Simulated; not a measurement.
## BeS: response to strain

Base system: BeS in the zinc blende structure (space group F-43m, No. 216; a = 4.876 Å). Axes: x, y, z lie along the cube axes.

Strains are applied to the cell and any free atomic positions relax.

Computed with DFT with PBE, PAW potentials and a 420 eV plane-wave cutoff, scalar-relativistic without spin-orbit coupling.

Notes on the quantities. energy relative to the base: free energy F; pressure: mean of the normal stresses, compression positive.

```tsv
case	smallest direct gap	energy relative to the base	pressure
base	5.61 eV	0 meV/atom	0.00 GPa
tensor shear ε_xy = +0.57 %	5.52 eV	+0.5 meV/atom	0.01 GPa
tensor shear ε_xy = +0.86 %	5.47 eV	+1.1 meV/atom	0.01 GPa
tensor shear ε_xy = +1.71 %	5.27 eV	+4.4 meV/atom	0.06 GPa
tensor shear ε_xy = +1.43 %	5.34 eV	+3.0 meV/atom	0.04 GPa
tensor shear ε_xy = +2.00 %	5.19 eV	+6.0 meV/atom	0.09 GPa
tensor shear ε_xy = +0.29 %	5.57 eV	+0.1 meV/atom	0.00 GPa
tensor shear ε_xy = +1.14 %	5.41 eV	+1.9 meV/atom	0.03 GPa
```

Semilocal Kohn–Sham gaps tend to fall short of experiment. No phonon test of stability was made.
